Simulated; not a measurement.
System: rutile CoF2. Method: rVV10 (plane waves, PAW).

Settings: plane-wave cutoff 520 eV, 8×8×10 k mesh (along the axes of the cell as run), Fermi–Dirac smearing 0.01 eV, spin-polarised with parallel moments, scalar-relativistic PAW data made under PBE.

Computed at the level's own relaxed cell.

Question: Predict the smallest direct gap on the k points sampled, band gap, pressure derivative B′ of the bulk modulus, c axis length and Γ–Γ gap.

Answer: 
- smallest direct gap on the k points sampled: 0.64 eV
- band gap: 0.54 eV (indirect)
- pressure derivative B′ of the bulk modulus: 4.6
- c axis length: 3.256 Å
- Γ–Γ gap: 0.81 eV

Note: the parallel order was assumed, whereas real CoF2 is antiferromagnetic at low temperature, so the gaps are those of a ferromagnetic state; without U or exact exchange, gaps and moments of open d shells tend to come out too small; the bulk modulus comes from volumes at which shape and atoms were relaxed.

Static lattice: no zero-point or thermal effects.

Cost on a shared machine: very roughly 18 core-minutes.
